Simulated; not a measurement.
SiO2 (P4₁2₁2, No. 92), treated with PBE-D3(BJ) (PAW).

Settings: plane-wave cutoff 520 eV, 8×8×6 k mesh (along the axes of the cell as run), Fermi–Dirac smearing 0.01 eV, scalar-relativistic PAW data made under PBE.

Computed at the level's own relaxed cell.

**Question.** Give the computed c axis length, band gap, lattice constant a, equilibrium volume per atom and bulk modulus B0.

**Answer.** 
- c axis length: 6.815 Å
- band gap: 5.65 eV (direct)
- lattice constant a: 4.943 Å
- equilibrium volume per atom: 13.87 Å³/atom
- bulk modulus B0: 17.4 GPa

Note: the bulk modulus comes from volumes at which shape and atoms were relaxed.

The computed numbers hold no vibrational or temperature effects.

It cost roughly 22 core-minutes of CPU time.
